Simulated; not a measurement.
Input:

```
CELL_PARAMETERS angstrom
      4.38272     0.00000     0.00000
     -2.19136     3.79554     0.00000
      0.00000     0.00000     7.15447
ATOMIC_POSITIONS crystal
  Cd 0.66667 0.33333 0.99999
  Cd 0.33333 0.66667 0.49999
  Se 0.66667 0.33333 0.62521
  Se 0.33333 0.66667 0.12521
```

No spin polarisation.

0.595 holes added to each cell, a density of 5.0×10^21 cm⁻³, with a uniform compensating background at fixed cell and a 300 K Fermi–Dirac width.

Level of theory: PBE (PAW, spin-orbit coupling left out). k-mesh 16×16×8 (Γ-centred); smearing 0.0259 eV (Fermi–Dirac).

Problem. Predict the Fermi level from band edge, gap character and gap between the host's bands.

Solution. The Fermi level relative to the doped band's edge (positive inside the band; to 0.05 eV) is +0.45 eV. The gap character is direct at Γ and the gap between the host's bands is 0.75 eV.

Carriers are added with a uniform compensating background; total energy and stress of such cells depend on the potential's zero and are not compared. Each relaxation kept the symmetry of its starting cell; stability was not tested.
